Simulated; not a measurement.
Subject: the energy of one form of ZrTa over another. The value is E(A) − E(B), in meV per atom.

A: ZrTa (Pmma), 4 atoms in the cell; this is a structure built by hand that this text hasn't matched to a measured one, k-point mesh 14×10×10 on the run's own vectors.
```xyz
4
Lattice="0.0000 -3.5493 0.0000 -4.7070 0.0000 0.0000 0.0000 0.0000 -4.9567" Properties=species:S:1:pos:R:3 pbc="T T T"
Ta    -3.5303     0.0000    -0.9534
Ta    -1.1768     0.0000    -4.0034
Zr    -3.5303    -1.7747    -3.5836
Zr    -1.1768    -1.7747    -1.3732
```

B: ZrTa (CsCl type, Pm-3m), 2 atoms in the cell; this is a structure built by hand that this text hasn't matched to a measured one, k-point mesh 14×14×14 on the run's own vectors.
```xyz
2
Lattice="3.4431 0.0000 0.0000 0.0000 3.4431 0.0000 0.0000 0.0000 3.4431" Properties=species:S:1:pos:R:3 pbc="T T T"
Ta     0.0000     0.0000     0.0000
Zr     1.7216     1.7216     1.7216
```

Computed with an electronic-structure code (plane waves, PAW), the program's default PAW set, cutoff 420 eV, 500 eV for r2SCAN. The structures are at rest with PBE; other levels are single points on them. Neutral cells; Fermi-Dirac smearing of at most 0.10 eV in the solids, energies taken to zero width. The lattices are those relaxed with PBE, so at other levels the solids can be strained, which adds to the spread. A dispersion term (D3(BJ), or D4 for r2SCAN) was computed beside these levels and is taken off wherever the name lacks it. No zero-point or thermal terms. The runs are scalar-relativistic, without spin-orbit coupling. No phonons were computed, so the higher form may be unstable once its symmetry is let go.

Q: Estimate the value that PBE returns for this input.

A: -49 meV/atom for A less B, so ZrTa (Pmma) (A) lies lower.

Q: How does the value move with the functional?

A: 
```tsv
Functional	value (meV/atom)	less PBE
r2SCAN	-69	-20
```

The levels shown span 20 meV/atom, from r2SCAN (-69) to PBE (-49).

The program is a first-principles code.
